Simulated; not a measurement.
The parent structure is CsSnBr3 in the cubic perovskite structure (space group Pm-3m, No. 221; a = 5.828 Å).

Now apply this change: a negative pressure, −2 GPa.

Level of theory: r2SCAN, PAW, cutoff 500 eV, no spin-orbit coupling.

Base, band edges from the VBM (valence, conduction): M -1.06, 1.17; R 0.00, 0.64; X -2.18, 1.63; Γ -3.24, 2.54 eV.

Problem. Give the band edges at the high-symmetry points of the new zone, measured from its valence-band maximum.

Solution. 
```csv
point,valence edge (eV),conduction edge (eV)
Γ,-2.30,3.27
X,-1.67,2.02
M,-0.81,1.65
R,0.00,1.24
```

The gap is 1.24 eV, direct at R.

Load acts through the strain it causes; cell and atoms are relaxed under it. Whether these cells are dynamically stable was not tested. Many cubic perovskites are stable only at high temperature; tilts and polar distortions were not tested.
